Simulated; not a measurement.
ZrO2: point defects

The reference is an 18-atom supercell of ZrO$_{2}$ in the fluorite structure (space group Fm-3m, No. 225; a = 5.116 Å) at its relaxed geometry.

One neutral defect a cell, atoms relaxed at fixed cell.

The values are results of PBE, PAW, 420 eV (scalar-relativistic without spin-orbit coupling), earlier PAW set, not measurements.

| case | pressure | total moment of the cell | gap of the supercell |
|---|---|---|---|
| perfect supercell | 0.0 GPa | – | 3.32 eV |
| Ca on a Zr site, symmetric start | 7.6 GPa | 0.0 μB | zero |
| Ca on the same Zr site, slightly shaken start | 7.6 GPa | 0.0 μB | zero |
| Al on a Zr site | (withheld) | 1.0 μB | (withheld) |

**Question.** Complete the table.

**Answer.** 
- Al on a Zr site, pressure: 4.4 GPa
- Al on a Zr site, gap of the supercell: 0.38 eV

The magnetic state is the one reached from the starting moments; the real material's order can differ, and small cells can't hold many antiferromagnetic ones. The cell is small, so the values are those of an ordered compound at a high defect concentration; dilute-limit values will differ. A case with no gap was solved on a k-mesh chosen for an insulator, which is coarse for it. The slightly shaken start with Ca relaxed back to the structure and energy of the symmetric one, so no lower distorted structure was found there; the cell with Al also started slightly shaken. The starting moment died away for Ca on a Zr site; another magnetic solution may exist. This is not the structure that ZrO2 has at room temperature and ambient pressure. Cubic ZrO2 is unstable at low temperature, and the cell with Al lost all its symmetry on relaxing, so its pressure and gap can include a distortion of the host itself, not only the effect of Al.
